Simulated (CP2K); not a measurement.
Worked example: self-consistent single point of Li₃N (P6/mmm, 4 atoms in the cell) in CP2K.

Method: PBEsol, GPW, DZVP-MOLOPT-SR-GTH basis, GTH-PBE potentials (GTH_POTENTIALS) (CP2K).

```
CELL_PARAMETERS angstrom
      3.57255     0.00000     0.00000
     -1.78628     3.09392     0.00000
      0.00000     0.00000     3.81494
ATOMIC_POSITIONS crystal
  Li 0.00000 0.00000 0.50000
  Li 0.33333 0.66667 0.00000
  Li 0.66667 0.33333 0.00000
  N  0.00000 0.00000 0.00000
```

Reference input (self-consistent single point, DFT PBE, GPW, DZVP-MOLOPT-SR-GTH basis, GTH-PBE potentials (GTH_POTENTIALS)): CUTOFF = 400 Ry; REL_CUTOFF = 50 Ry; KPOINTS/SCHEME = MONKHORST-PACK 6 6 5; GAMMA_CENTERED = T; XC_FUNCTIONAL = PBE; Li/BASIS_SET = DZVP-MOLOPT-SR-GTH-q3; Li/POTENTIAL = GTH-PBE-q3; N/BASIS_SET = DZVP-MOLOPT-SR-GTH-q5; N/POTENTIAL = GTH-PBE-q5; METHOD = GPW; EPS_DEFAULT = 1e-10; NGRIDS = 4. This run's input differs from it in these lines:

```diff
@@ -39,3 +39,6 @@
     &XC
-      &XC_FUNCTIONAL PBE
+      &XC_FUNCTIONAL
+        &PBE
+          PARAMETRIZATION PBESOL
+        &END PBE
       &END XC_FUNCTIONAL
```

Output, abridged:

```
 SCF WAVEFUNCTION OPTIMIZATION

  Step     Update method      Time    Convergence         Total energy    Change
     1 NoMix/Diag. 0.30E+00      -     0.56277296       -32.5938869609 -3.26E+01
     2 Broy./Diag. 0.30E+00      -     0.47412548       -30.4285583955  2.17E+00
     3 Broy./Diag. 0.30E+00      -     0.11677213       -32.2430904657 -1.81E+00
     4 Broy./Diag. 0.30E+00      -     0.02410475       -32.2225724679  2.05E-02
     5 Broy./Diag. 0.30E+00      -     0.03051522       -32.1495520254  7.30E-02
     6 Broy./Diag. 0.30E+00      -     0.00393886       -32.2145991557 -6.50E-02
   [... 2 lines left out ...]
     9 Broy./Diag. 0.30E+00      -     0.00006829       -32.2089836545 -1.80E-04
    10 Broy./Diag. 0.30E+00      -     0.00000673       -32.2089409005  4.28E-05
    11 Broy./Diag. 0.30E+00      -     0.00000429       -32.2089526927 -1.18E-05
    12 Broy./Diag. 0.30E+00      -     0.00000008       -32.2089496316  3.06E-06
  *** SCF run converged in    12 steps ***

  Overlap energy of the core charge distribution:               0.00000000004025
  Self energy of the core charge distribution:                -43.89201728448217
  Core Hamiltonian energy:                                      8.32683090195264
  Hartree energy:                                              11.31526262918050
  Exchange-correlation energy:                                 -7.95902587826292

  Total energy:                                               -32.20894963157170

                     Mulliken Population Analysis

 #  Atom  Element  Kind  Atomic population                           Net charge
       1     Li       1          2.521050                              0.478950
       2     Li       1          2.654381                              0.345619
   [... lines left out ...]

 STRESS| Analytical stress tensor [bar]
 STRESS|                        x                   y                   z
 STRESS|      x        2.92842749784E+04  -5.86410413645E+00   6.92271099286E-10
 STRESS|      y       -5.86410413645E+00   2.92775280921E+04  -1.22737258902E-09
 STRESS|      z        6.92271099286E-10  -1.22737258902E-09   2.55175314788E+04
 STRESS| 1/3 Trace                                             2.80264448498E+04
```

The run converged in 12 iterations. Against the reference run the pressure goes from 3.95 to 2.80 GPa and the gap on the mesh goes from 1.282 to 1.255 eV.

The starting cell comes from a database of computed structures (which also holds hypothetical and non-ambient phases and stackings), without a prior relaxation at this level. Its lattice was rescaled by a random factor within 2.5 % of one. Values carry the incompleteness of an atom-centred basis. The potentials were made for another functional than the one used.

Cost on one core of a shared machine: roughly 60 s.
